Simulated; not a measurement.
Base system: TiC in the rock salt structure (space group Fm-3m, No. 225; a = 4.293 Å; relaxed with 0.1 eV smearing). Axes: x, y, z lie along the cube axes.

The values are results of PBEsol, no spin-orbit coupling, not measurements.

Strains are applied to the cell, with the other cell strains held at zero, and any free atomic positions relax.

One change was made to it. Results:

| quantity | base | after |
|---|---|---|
| energy relative to the base (free energy F) | 0 meV/atom | +4.1 meV/atom |

Problem. Which of these changes matches the shift in energy?
A. uniaxial strain ε_zz = +0.50 %
B. uniaxial strain ε_zz = −1.50 %
C. uniaxial strain ε_zz = −2.50 %
D. uniaxial strain ε_zz = −0.50 %
E. uniaxial strain ε_zz = −2.00 %

Solution. B, uniaxial strain ε_zz = −1.50 %. For comparison, the energy relative to the base in the other runs: uniaxial strain ε_zz = +0.50 % gives +0.4 meV/atom; uniaxial strain ε_zz = −0.50 % gives +0.4 meV/atom; uniaxial strain ε_zz = −2.50 % gives +12 meV/atom; uniaxial strain ε_zz = −2.00 % gives +7.4 meV/atom.

No phonon test of stability was made. The final runs are not spin-polarised.
